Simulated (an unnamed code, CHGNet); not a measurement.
## How the lattice parameter c of Al2Cu (I4/mcm, No. 140) moves with the method

No measured value is used here.

Problem. Put these levels in order of the lattice parameter c that they give for Al2Cu (I4/mcm, No. 140), smallest first: CHGNet 0.3.0 (CHGNet), PBE (unnamed code), PBE-D4 (unnamed code), r²SCAN-D4 (unnamed code).

Solution. r²SCAN-D4 (4.784 Å), PBE-D4 (4.810 Å), PBE (4.877 Å), CHGNet 0.3.0 (5.049 Å)

Cutoffs differ between the levels. The unnamed code's density-functional and Hartree–Fock values are scalar-relativistic unless marked +SOC, with PAW data made under PBE.

Machine-learned potentials (CHGNet 0.3.0) are trained on DFT data, which may include these solids.
